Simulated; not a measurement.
Consider a (001) superlattice of 17 double layers of CdS and 3 of CdSe (both in the zinc blende type), in-plane lattice that of CdS; the cell holds Cd20S17Se3 (CdS and CdSe held in this type, which need not be the stable form).

The numbers are results of PBE (plane waves to 420 eV, PAW), not measurements. Spin–orbit coupling is left out; PBE gaps are too small against experiment. Its k-point mesh 6×6×1, Fermi–Dirac width 0.01 eV.

Task: Predict its period and gap.

Result: 
* **period**: 60.22 Å
* **in-plane lattice vector**: 4.190 Å
* **strain of bulk CdSe held on this lattice, in plane and along the normal**: -4.36 %, then +5.79 %
* **PBE gap of the superlattice over the mesh and listed points off it**: 0.70 eV
